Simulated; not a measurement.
**Magnetic orders in ZnCo3C**

The reference is ZnCo₃C in the anti-perovskite structure (space group Pm-3m, No. 221; ferromagnetic; a cell from a computed database, its experimental status unchecked).

```xyz
5
Lattice="3.6838 0.0000 0.0000 0.0000 3.6838 0.0000 0.0000 0.0000 3.6838" Properties=species:S:1:pos:R:3 pbc="T T T"
Zn     0.0000     0.0000     0.0000
Co     0.0000     1.8419     1.8419
Co     1.8419     0.0000     1.8419
Co     1.8419     1.8419     0.0000
C      1.8419     1.8419     1.8419
```

Each order is relaxed in cell and atoms; arrows give the starting signs on the magnetic atoms, and q the doubling of the cell.

Method: PBEsol/PAW, no spin-orbit coupling.

Notes on the quantities. energy relative to the base: σ→0; rounded to 0.01 eV.

| change | magnetic state | energy relative to the base | shortest interatomic distance |
|---|---|---|---|
| base | ferromagnetic | 0.00 eV/atom | 1.842 Å |
| ↑↑↑↓↓↓ start, q = (0, 0, 1/2), 10 atoms | ferromagnetic | 0.00 eV/atom | 1.842 Å |
| ↑↑↑↓↓↓ start, q = (0, 1/2, 1/2), 10 atoms | ferromagnetic | 0.00 eV/atom | 1.842 Å |
| non-magnetic | – | +0.01 eV/atom | 1.841 Å |
| ↑↓↑↓↑↓ start, q = (1/2, 1/2, 1/2), 10 atoms | [?] | +0.01 eV/atom | 1.841 Å |

Q: Complete the table.

A: 
- ↑↓↑↓↑↓ start, q = (1/2, 1/2, 1/2), 10 atoms, magnetic state: non-magnetic

The magnetic state is the one reached from the starting moments; the real material's order can differ, and small cells can't hold many antiferromagnetic ones. Stability against distortions was not tested. The antiparallel starting order was lost for ↑↑↑↓↓↓ start, q = (0, 0, 1/2), 10 atoms, ↑↑↑↓↓↓ start, q = (0, 1/2, 1/2), 10 atoms and ↑↓↑↓↑↓ start, q = (1/2, 1/2, 1/2), 10 atoms; another magnetic solution may exist. Spin-polarised in the final run: ↑↑↑↓↓↓ start, q = (0, 0, 1/2), 10 atoms, base and ↑↑↑↓↓↓ start, q = (0, 1/2, 1/2), 10 atoms; the other runs are not. At this level ZnCo3C is a weak ferromagnet, with about 1 μB per formula unit.
